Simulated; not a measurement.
Defect migration in bcc Mo: Hf-vacancy pair (Hf on one host Mo site, one Mo site vacant), neutral cell. The step: direct exchange of Hf with the vacancy (Hf-vacancy distance between ideal sites 2.74 Å throughout); the atom moves 2.38 Å along (0.43, 0.43, 0.43) of the unit cell; the moving atom starts with neighbours 2 Mo at 2.76, Mo at 2.78, 3 Mo at 2.83, Mo at 2.93, 3 Mo at 3.09, Mo at 3.23, 2 Mo at 3.24 Å and ends with 2 Mo at 2.76, Mo at 2.78, 3 Mo at 2.83, Mo at 2.93, 3 Mo at 3.09, Mo at 3.23, 2 Mo at 3.24 Å. DFT values are from the program (plane-wave PAW, 420 eV unless said) in a cell of 36 host sites, spin-restricted, static, with no finite-size correction. Forms of the defect that were not tried may lie lower. For the PBE band: the saddle point's order was not checked, and it lies on a symmetry element of the cell, where a band can be held. Barriers on the 2×2×3 mesh are not converged with k-points: the denser mesh moves the PBE barrier by more than the change of functional does, so r2SCAN should be compared with PBE on the same mesh only, and its 0.95 eV is not a converged barrier.

| Level | Forward barrier (eV) | Cost of the band or of the saddle's single point |
|---|---|---|
| CHGNet universal potential (has no charge state), its own band | 0.28 | - |
| PBE, a 2×2×3 k-point mesh shifted by half a step, band relaxed | 0.88 | around 60 core-minutes (rough) |
| PBE, a 3×3×5 k-point mesh shifted by half a step, same geometries | 0.70 | roughly 9 core-minutes |
| r2SCAN at 500 eV, a 2×2×3 k-point mesh shifted by half a step, same geometries | 0.95 | roughly 6 core-minutes |

The program is an electronic-structure code.
